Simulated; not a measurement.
Results of PBE0 (PAW) for antifluorite Li₂Te.

Settings: plane-wave cutoff 460 eV, 8×8×8 k mesh, Fermi–Dirac smearing 0.01 eV, scalar-relativistic PAW data made under PBE.

Computed at the level's own relaxed cell.

**Question.** Estimate the band gap, bulk modulus, equilibrium lattice constant a and smallest direct gap on the k points sampled that the calculation returns.

**Answer.** 
- band gap = 3.82 eV (on the SCF k mesh)
- bulk modulus = 27.5 GPa
- equilibrium lattice constant a = 6.482 Å
- smallest direct gap on the k points sampled = 4.68 eV

Measured, for comparison: lattice constant a 6.517 Å (temperature not stated, not corrected to a static lattice; as tabulated in Syrotyuk et al. (2015), arXiv:1510.06546). Computed (rounded) less measured: lattice constant a -0.5 %. A static lattice is as a rule a little smaller and stiffer than an uncorrected measurement, which can account for part of this.

Spin–orbit coupling is not included; with these elements it can move the gap by several tenths of an eV or more.

Static lattice: no zero-point or thermal effects.

Computing time: roughly 16 core-minutes.
